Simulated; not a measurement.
Take MgTe in the wurtzite structure (space group P6_3mc, No. 186) as the base.

```cif
data_Mg2Te2
_chemical_formula_sum 'Mg2 Te2'
_space_group_name_H-M_alt 'P 1'
_space_group_IT_number 1
_cell_length_a 4.50890
_cell_length_b 4.50890
_cell_length_c 7.33770
_cell_angle_alpha 90.000
_cell_angle_beta 90.000
_cell_angle_gamma 120.000
loop_
_space_group_symop_operation_xyz
  'x, y, z'
loop_
_atom_site_label
_atom_site_type_symbol
_atom_site_fract_x
_atom_site_fract_y
_atom_site_fract_z
_atom_site_occupancy
Mg1 Mg 0.33333 0.66667 0.99977 1
Mg2 Mg 0.66667 0.33333 0.49977 1
Te1 Te 0.33333 0.66667 0.37623 1
Te2 Te 0.66667 0.33333 0.87623 1
```

The values are results of LDA/PAW, no SOC, not measurements.

For the base:

The space group is P6_3mc (No. 186). The shortest interatomic distance comes out as 2.757 Å and the density comes out as 3.90 g/cm³.

It is then changed as follows: cell and atoms relaxed at a pressure of 30 GPa.

Question: What happens to the space group, shortest interatomic distance and density?

Answer: The space group changes from P6_3mc (No. 186) to P6_3/mmc (No. 194); the shortest interatomic distance falls by 0.275 Å, from 2.757 Å to 2.482 Å; the density rises by 2.01 g/cm³, from 3.90 g/cm³ to 5.91 g/cm³.

At 30 GPa the axis ratio c/a lies over 15 % from the base's, so the cell there is far from the wurtzite form. It has flat Mg–Te layers, with five neighbours around each atom. This is not the NiAs structure, which has the same space group and which MgTe really takes under pressure. Load acts through the strain it causes; cell and atoms are relaxed under it. Whether these cells are dynamically stable was not tested. Tetrahedral semiconductors of this kind turn to denser phases somewhere between about 1 and 50 GPa; those were not computed, so compressed cells here can lie past the real transition. Along this pressure series the structure jumps between pressure 9 GPa and pressure 15 GPa; cells beyond that are another form of it.
